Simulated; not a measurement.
We look at the surface energy of the Pd(111) slab, the mean of its two faces. Reaction: 9 Pd (fcc) → cell A.

A: a slab of Pd (fcc, Fm-3m) cut along (111), 9 atoms, hexagonal cell of 2.79 Å (6.7 Å²), symmetry P-3m1 within 0.02 Å, 18.2 Å thick under 16 Å of vacuum, in-plane vectors held at the crystal's; planes from bottom to top: Pd × 9; all atoms within 0.5 Å of the crystal's sites, in a cell too small to show a reconstruction; spin state with PBE: run without spin.

Setting: static, neutral cells (PAW) whose structures rest at the PBE level. The program runs with its PAW set soft_1. Other levels take these structures. The lattices are those relaxed with PBE, so at other levels the solids can be strained, which adds to the spread. A dispersion term (D3(BJ), or D4 for r2SCAN) was computed beside these levels and is taken off wherever the name lacks it. Space groups of crystals are read within 0.01 Å.

Measured surface energy, not of this face alone: 2.00 J/m² (liquid surface tension extrapolated to 0 K by a phenomenological method; average over faces; as tabulated in Patra and co-workers, 2017, arXiv:1702.08515). It is no value for one ideal face, so it sets the scale and ranks no level.

Question: What do the levels (PBE, LDA, PBEsol, RPBE, r2SCAN) give beside the measured value?

Answer: 
```json
[
 {"Method": "PBE", "computed (J/m²)": "1.34", "computed less measured": "-0.66"},
 {"Method": "LDA", "computed (J/m²)": "1.91", "computed less measured": "-0.09"},
 {"Method": "PBEsol", "computed (J/m²)": "1.71", "computed less measured": "-0.29"},
 {"Method": "RPBE", "computed (J/m²)": "1.09", "computed less measured": "-0.91"},
 {"Method": "r2SCAN", "computed (J/m²)": "1.54", "computed less measured": "-0.46"}
]
```

The levels shown span 0.82 J/m², from RPBE (1.09) to LDA (1.91).
